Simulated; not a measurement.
# Unnamed-code run on a (101) slab of W (cut from a parent of space group no. 229; 6 atoms in the cell): self-consistent single point

Level of theory: PBE, harder PAW files (source: dft) (plane waves; the unnamed code).

This input was run:

Unnamed-code input:
```yaml
crystal:
  lattice:
    - [3.10532800, 0.00000000, 0.00000000]
    - [0.00000000, 4.39159800, 0.00000000]
    - [0.00000000, 0.00000000, 14.48350000]
  atoms:
    - { symbol: W, position: [0.00000000, 0.75000000, 0.34522000] }
    - { symbol: W, position: [0.50000000, 0.25000000, 0.34522000] }
    - { symbol: W, position: [0.00000000, 0.25000000, 0.50000300] }
    - { symbol: W, position: [0.50000000, 0.75000000, 0.50000300] }
    - { symbol: W, position: [0.00000000, 0.75000000, 0.65478000] }
    - { symbol: W, position: [0.50000000, 0.25000000, 0.65478000] }
basis:
  ecutwfc: 760.0
kpoints:
  mp_grid: { grid: [9, 6, 1] }
hamiltonian:
  xc: pbe
  pseudopotentials: { kind: paw, source: dft }
scf:
  occupations: { method: fermi_dirac, width: 0.05 }
output:
  forces: true
  eigenvalues: true
  stress: true
```

The program printed (abridged):

```
WARN the atoms were moved onto the symmetric positions of the space group found under crystal.symmetry.tolerance 1.0e-5 (fractional …
WARN dft: RAYON_NUM_THREADS=1 ignored (pool sized by the plan → 1); use --threads N
Pseudopotentials: kind: paw
Pseudopotential: W, paw, valence charge 28
Crystal: 6 atoms, lattice volume = 197.517 Å³
Basis set: ecut = 760 eV, 9323 PW (Γ), exchange–correlation on 60×80×270 points (8 copies of the dense FFT grid, shifted against one another)
Bands: 101, of which v1, the nominal top of the filled ones, is band 84 counted from 1 (83 counted from 0)
Symmetry: 16 space group operations
Space group: Cmmm (ITA 65), of the structure as read, at distance tolerance 5.8e-5 Å
k-points: 20 of 54
Initial density: superposition of atomic densities (neutral atoms: chi_scale 0, normalization atom)
Initial wavefunctions: pseudopotential atomic-orbital guess
Eigensolver: davidson
Functional: x = pbe(κ = 0.804, μ = 0.2195149727645171), c = pbe(β = 0.06672455060314922)
SCF iter   1: F=—  HF=-107284.111303 eV  |F-HF|=—  |Δ(HF+E_count)|=         —  Δρ=5.01e-2  dr2=1.70e1  ethr=3.10e-3  ⟨swp⟩=6.3  Hψ=7109  notcnv=0  defer=47
all-band conjugate gradients solve this SCF's bands
preconditioner: auto → LDOS
SCF iter   2: F=—  HF=-107281.534617 eV  |F-HF|=—  |Δ(HF+E_count)|=    2.58e0  Δρ=2.35e-2  dr2=6.97e-1  ethr=3.10e-3  ⟨swp⟩=3.4  Hψ=4304  notcnv=0  defer=133
SCF iter   3: F=—  HF=-107281.492315 eV  |F-HF|=—  |Δ(HF+E_count)|=   4.23e-2  Δρ=1.18e-2  dr2=2.67e-1  ethr=4.15e-4  ⟨swp⟩=3.9  Hψ=4696  notcnv=0  defer=131
SCF iter   4: F=—  HF=-107281.377360 eV  |F-HF|=—  |Δ(HF+E_count)|=   1.15e-1  Δρ=3.59e-3  dr2=6.50e-2  ethr=1.59e-4  ⟨swp⟩=3.0  Hψ=3996  notcnv=0  defer=131
SCF iter   5: F=—  HF=-107281.365985 eV  |F-HF|=—  |Δ(HF+E_count)|=   1.14e-2  Δρ=1.03e-3  dr2=2.24e-3  ethr=3.87e-5  ⟨swp⟩=3.0  Hψ=3466  notcnv=0  defer=131
SCF iter   6: F=—  HF=-107281.365082 eV  |F-HF|=—  |Δ(HF+E_count)|=   9.03e-4  Δρ=1.87e-4  dr2=2.77e-4  ethr=1.33e-6  ⟨swp⟩=2.6  Hψ=3674  notcnv=0  defer=131
SCF iter   7: F=—  HF=-107281.365074 eV  |F-HF|=—  |Δ(HF+E_count)|=   8.13e-6  Δρ=5.89e-5  dr2=1.04e-5  ethr=1.65e-7  ⟨swp⟩=3.0  Hψ=3341  notcnv=0  defer=131
SCF iter   8: F=—  HF=-107281.365479 eV  |F-HF|=—  |Δ(HF+E_count)|=   4.05e-4  Δρ=2.82e-5  dr2=2.58e-6  ethr=6.20e-9  ⟨swp⟩=2.7  Hψ=3682  notcnv=0  defer=131
SCF iter   9: F=—  HF=-107281.365478 eV  |F-HF|=—  |Δ(HF+E_count)|=   4.81e-7  Δρ=8.58e-6  dr2=1.13e-7  ethr=1.54e-9  ⟨swp⟩=2.7  Hψ=3676  notcnv=0  defer=131
SCF iter  10: F=-107281.365478 eV  HF=-107281.365478 eV  |F-HF|=1.12e-9  |Δ(HF+E_count)|=   1.28e-8  Δρ=2.04e-6  dr2=6.43e-9  ethr=5.95e-11  ⟨swp⟩=14.6  Hψ=10329  notcnv=0
SCF 1 converged in 10 iterations: F = -107281.365478 eV  dr2 = 6.43e-9
SCF converged after 10 iterations
Free energy (F): -107281.365478 eV
Harris-Foulkes:  -107281.365478 eV  (|F-HF|=1.12e-9)
Internal energy: -107281.315649 eV  (E = F + TS)
E sigma→0 (E₀):  -107281.340564 eV
Entropy (-TS):   -0.049829 eV (-8.305 meV/atom)
Fermi energy:    10.860147 eV
--- Per-component energies (eV) ---
  E_band       = -2909.524362
  E_kinetic    = 4629.149437
  E_local      = -191838.843577  (includes V_loc(G=0)·N_el)
  E_nonlocal   = 9971.331432
  E_hartree    = 84924.840282
  E_xc         = -1667.763744
  E_vxc        = -1902.257749  (∫ρ·V_xc dr)
  E_paw        = -45081.050498  (= ΣΔE_a)
  E_vpaw       = 6381.437210  (= ΣTr[D̂ρ^β])
  E_aug_tail   = -0.000008  (compensation charges beyond the density's cutoff)
  E_ewald      = 31781.021028
  E_smearing   = -0.049829  (= −TS)
  E_closure    = 0.000000  (closes the sum)
  Σ components = -107281.365478   (vs F -107281.365478, Δ=0.00e0)
--- Forces (eV/Å), atoms counted from 1 ---
  atom   1  W      0.00000000    -0.00000000     0.00119532
  atom   2  W     -0.00000000    -0.00000000     0.00119532
  atom   3  W     -0.00000000    -0.00000000     0.00000000
  atom   4  W     -0.00000000    -0.00000000     0.00000000
  atom   5  W      0.00000000    -0.00000000    -0.00119532
  atom   6  W     -0.00000000    -0.00000000    -0.00119532
  max |Σ_I F_I| component: 2.17e-19 eV/Å
--- Stress (GPa, compression-positive) ---
       -0.303300      -0.000000       0.000000
        0.000000       1.765309       0.000000
        0.000000       0.000000      -0.014670
  P = ⅓ Tr σ = 0.4824 GPa (4.824 kbar)
  The stress holds the Pulay correction. Without it, at fixed plane waves, as pw.x and ABINIT print it: P = 0.4776 GPa
--- Band table (eV; the first three rows and the last of 20) ---
  k-point 0: bands = ["-63.2824", "-63.1272", "-63.0484", "-63.0369", "-62.9014", "-62.8950", "-28.2159", "-27.9805", "-27.7936", "-27.7417", "-27.6827", "-27.5914", "-27.4471", "-27.2677", "-27.2158", "-27.1924", "-27.1269", "-26.9887", "-26.9143", [...]
  k-point 1: bands = ["-63.2721", "-63.1376", "-63.0386", "-63.0275", "-62.9113", "-62.9047", "-28.1311", "-27.9561", "-27.7268", "-27.6667", "-27.6469", "-27.6051", "-27.4369", "-27.2333", "-27.2286", "-27.1656", "-27.1591", "-26.9863", "-26.9443", [...]
  k-point 2: bands = ["-63.2438", "-63.1662", "-63.0119", "-63.0018", "-62.9384", "-62.9309", "-27.8982", "-27.8892", "-27.7101", "-27.5479", "-27.4736", "-27.4579", "-27.4237", "-27.2701", "-27.2615", "-27.1715", "-27.1387", "-27.0671", "-26.9896", [...]
  k-point 19: bands = ["-63.1850", "-63.1850", "-62.9639", "-62.9639", "-62.9637", "-62.9637", "-28.1941", "-28.1941", "-27.9117", "-27.9117", "-27.7260", "-27.7260", "-27.3401", "-27.3401", "-27.2757", "-27.2757", "-27.2050", "-27.2050", [...]
```

The run converged in 10 iterations.

The starting cell comes from a database of computed structures (which also holds hypothetical and non-ambient phases and stackings), without a prior relaxation at this level. The slab is cut from that crystal, and its faces are unrelaxed. Its lattice was rescaled in the plane by a random factor within 2.5 % of one. Spin-orbit coupling is off. Spin polarisation is off.

Cost on one core of a shared machine: roughly 60 s.
